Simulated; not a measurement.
# Alloy series in NbN

Start from NbN in the rock salt structure (space group Fm-3m, No. 225; a = 4.421 Å).

The other end (x = 1) is YN in the rock salt structure (space group Fm-3m, No. 225): 14.76 Å³/atom, gap 0.21 eV.

Y replaces a fraction x of Nb; each row is one arrangement (x, atoms in the cell, starting space group or random), fully relaxed.

Level of theory: PBE, PAW, cutoff 420 eV, scalar-relativistic without spin-orbit coupling.

Notes on the quantities. mixing energy: to 0.01 eV only: unlike meshes or grids.

```json
[
 {"change": "base", "volume per atom": "10.80 Å³", "mixing energy": "–"},
 {"change": "x(Y) = 0.25, 8 atoms, R-3m", "volume per atom": "(withheld)", "mixing energy": "(withheld)"},
 {"change": "x(Y) = 0.333, 6 atoms, I4/mmm", "volume per atom": "11.98 Å³", "mixing energy": "+0.06 eV/atom"},
 {"change": "x(Y) = 0.333, 6 atoms, Immm", "volume per atom": "11.85 Å³", "mixing energy": "+0.03 eV/atom"},
 {"change": "x(Y) = 0.75, 8 atoms, I4/mmm", "volume per atom": "13.46 Å³", "mixing energy": "+0.05 eV/atom"}
]
```

Problem. What belongs in the blanks?

Solution. 
- x(Y) = 0.25, 8 atoms, R-3m, volume per atom: 11.54 Å³
- x(Y) = 0.25, 8 atoms, R-3m, mixing energy: -0.01 eV/atom

Each cell is one ordered arrangement of few atoms, which overstates ordering effects compared with a random alloy. Whether these cells are dynamically stable was not tested. All final runs are without spin polarisation. The zero or small gap of YN can change with the level of theory.
